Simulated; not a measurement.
# Molecules adsorbed on Si(100)-2x1:H with one OH

Model: Si(100) 2x1 dimer surface, one row of 4 dimers, 5 layers, bottom layer H-capped and fixed, every top atom capped by H; cell 7.7 x 15.3 Å; one H replaced by OH; about 5 Å thick over the host's atoms, 24 atoms held; the lower dihydride is canted and the layers over it are shifted sideways by a few tenths of an Å, alike in all states. Method: PBE-D3(BJ) (plane waves to 420 eV, PAW). Energies are static, against the free molecule and the relaxed surface, one molecule a surface cell, each from one prepared geometry; negative means bound. Cells are small and meshes coarse, so shifts of a tenth of an eV are possible. Spin was allowed only where an open shell was expected (on metallic slabs mostly not); no spin-orbit coupling or Hubbard U.

| molecule | D3 part (eV) | adsorption energy (eV) |
|---|---|---|
| HfCl4 | -0.65 | -0.97 |
| HF | -0.09 | -0.44 |
| HCl | -0.17 | -0.35 |
| ZrCl4 | -0.65 | -0.98 |
| SiH2Cl2 | -0.33 | -0.36 |
| TMA | -0.61 | -1.02 |
| SiCl4 | -0.39 | ? |

Problem. Fit the adsorption energy against its dispersion part for the complete rows, predict the missing entry, and say how much of the variance in adsorption energy the line accounts for.

Solution. Means: D3 part -0.417, adsorption energy -0.687 eV; sum of products of deviations 0.3909, sum of squared deviations of the D3 part 0.3213; slope 1.22, intercept -0.18 eV, scatter 0.12 eV (root mean square). Prediction: 1.22 x (-0.39) + (-0.18) = -0.66 eV; computed: -0.38 eV, a miss of 0.28 eV. The line accounts for 85 % of the variance of the fitted rows. That is not dispersion's share of the binding, which is small for HF (-0.09 of -0.44 eV) and essentially the whole for SiCl4 (-0.39 against -0.38 eV).

Here TMA is trimethylaluminium monomer, Al(CH3)3.
